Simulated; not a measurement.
**Localised support functions against plane waves: Sigma5 (001) twist, annealed from start 1**

Si397, 397 atoms, zone centre alone, PBE, one geometry. Rule: support functions less plane waves on one geometry. No spin-orbit coupling. The plane-wave run converged, but the support-function run stopped short of full convergence, so the differences include what that leaves.

| pair | free energy, first less second (meV/atom) | force difference, rms (meV/Å) | largest (meV/Å) | gaps (eV) | cost of the first against the second (rough) |
|---|---|---|---|---|---|
| support functions, medium against plane waves | -0.26 | 0.25 | 0.95 | not resolved / not resolved | 1 |
